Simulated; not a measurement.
Start from SiS2 (space group I-42d, No. 122; a = 5.6515 Å, c = 8.7188 Å).

Calculations: unnamed code, PBE, PAW, cutoff 420 eV, no spin-orbit coupling, earlier PAW set.

One change was made to it. Results:

```tsv
quantity	base	after
band gap	3.27 eV	3.05 eV
c/a ratio	1.543	1.585
volume per atom	23.21 Å³	21.93 Å³
```

### Question
Name the change that was made.
(A) pressure 7.5 GPa
(B) pressure 5 GPa
(C) pressure 1.5 GPa
(D) pressure −1 GPa
(E) pressure 0.3 GPa

### Answer
C, pressure 1.5 GPa. For comparison, the band gap in the other runs: pressure 0.3 GPa gives 3.25 eV; pressure −1 GPa gives 3.30 eV; pressure 5 GPa gives 2.51 eV; pressure 7.5 GPa gives 2.26 eV.

Load acts through the strain it causes; cell and atoms are relaxed under it. Stability against distortions was not tested. No other phases were tried under pressure.
